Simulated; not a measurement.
A structure of Ti(Si,Ge)2 alloy cell Ti2GeSi3 (TiSi2 (C54) type start) off equilibrium:

```xyz
48
Lattice="9.7862 -0.0005 -0.0005 2.4459 8.2879 4.3601 2.4468 -8.2879 4.3598" Properties=species:S:1:pos:R:3 pbc="T T T"
Ti     7.3472     0.0316    -0.0087
Ti     7.3198     4.1498     4.3536
Ti     2.4028    -0.0033     0.0007
Ti     7.3311    -4.1460     4.3767
Ti     9.8207    -0.0174     4.3518
Ti     2.4588     4.1430     4.3383
Ti     2.4356    -4.1695     4.3408
Ti     4.8867    -0.0136     4.3900
Ti     8.5738     2.1011     2.1513
Ti     6.0954    -2.0524     2.1834
Ti     3.6749     2.0905     2.2051
Ti     8.5458    -2.1176     6.5303
Ti    11.0389     2.0618     6.5318
Ti     1.2511    -2.0906     2.1696
Ti     3.6814    -2.0807     6.5547
Ti     6.0991     2.0846     6.5289
Si     9.7670    -5.4796     4.3664
Ge     7.2547     6.9727     4.4062
Si     4.8883    -5.5866     4.3717
Si     7.3706    -1.3712     4.3678
Ge     9.7922     2.8911     4.3638
Si     2.4786     6.9793     4.3274
Si     2.4657    -1.3618     4.3252
Si     4.8696     2.8687     4.3574
Si     9.7793     5.5398     4.3458
Ge     7.2730     1.3046     4.2917
Si     4.8703     5.4107     4.3576
Si     7.4100    -6.8100     4.3974
Si     9.8379    -2.8441     4.3962
Si     2.5034     1.3180     4.3901
Si     2.4622    -6.9563     4.3620
Ge     4.8675    -2.8595     4.3456
Ge    11.0685    -0.8008     6.5008
Si     6.1293     3.4184     2.1744
Si     6.1222    -0.8327     6.5331
Si     8.4403     3.5142     6.5990
Ge     8.5859    -0.7133     2.1679
Si     1.2601     3.4060     2.1365
Si     3.6734     3.3524     6.5313
Si     3.5934    -0.6439     2.2225
Si    11.0417    -3.4750     6.5462
Si     6.0123     0.6937     2.1392
Si     6.1252    -3.4176     6.5555
Ge     8.5858     0.7958     6.5706
Ge     8.5784    -3.4233     2.1858
Si     1.2676     0.7987     2.2093
Si     3.7208     0.7839     6.5609
Si     3.6246    -3.4547     2.1452
```

These are PBE (plane waves to 420 eV, PAW) values and carry that method's errors. No spin–orbit coupling; the runs are not spin-polarised. Its k-point mesh 4×4×4, Fermi–Dirac width 0.05 eV.

Question: What forces act on the atoms (eV/Å, in the order given), and what is the pressure?

Answer: 
```
atom      Fx      Fy      Fz
----  ------  ------  ------
Ti1    0.026  -0.048   0.057
Ti2    0.014   0.059  -0.032
Ti3    0.127  -0.111   0.161
Ti4    0.176   0.099  -0.011
Ti5   -0.063   0.109   0.000
Ti6    0.039   0.067   0.066
Ti7   -0.024   0.003   0.142
Ti8   -0.085   0.005  -0.346
Ti9   -0.072  -0.211  -0.058
Ti10   0.068  -0.008  -0.016
Ti11  -0.041   0.007  -0.301
Ti12   0.088   0.155  -0.007
Ti13   0.038   0.033   0.260
Ti14  -0.162   0.187   0.099
Ti15   0.076  -0.021  -0.095
Ti16  -0.058  -0.194   0.168
Si17   0.175  -0.074  -0.047
Ge18   0.116  -0.208  -0.118
Si19  -0.025   0.115  -0.024
Si20  -0.115  -0.149   0.114
Ge21  -0.030  -0.575   0.037
Si22  -0.007  -0.239   0.004
Si23   0.019  -0.094   0.002
Si24   0.100  -0.430   0.002
Si25  -0.041   0.163  -0.012
Ge26   0.144   0.350   0.108
Si27  -0.034   0.510  -0.036
Si28  -0.220  -0.282  -0.070
Si29  -0.029   0.270  -0.017
Si30  -0.147   0.040  -0.071
Si31   0.003   0.063   0.037
Ge32   0.071   0.423   0.017
Ge33  -0.164   0.494   0.186
Si34  -0.029  -0.042   0.025
Si35  -0.025   0.468  -0.005
Si36   0.249  -0.200  -0.053
Ge37  -0.027   0.374  -0.042
Si38  -0.002   0.162   0.000
Si39  -0.037   0.248   0.008
Si40   0.147  -0.219  -0.004
Si41  -0.081   0.038  -0.011
Si42   0.180  -0.031   0.004
Si43   0.056  -0.169   0.004
Ge44  -0.027  -0.441  -0.063
Ge45  -0.071  -0.289   0.021
Si46  -0.177  -0.238  -0.046
Si47  -0.033  -0.390  -0.022
Si48  -0.086   0.223  -0.017
```

Pressure: -0.77 GPa.
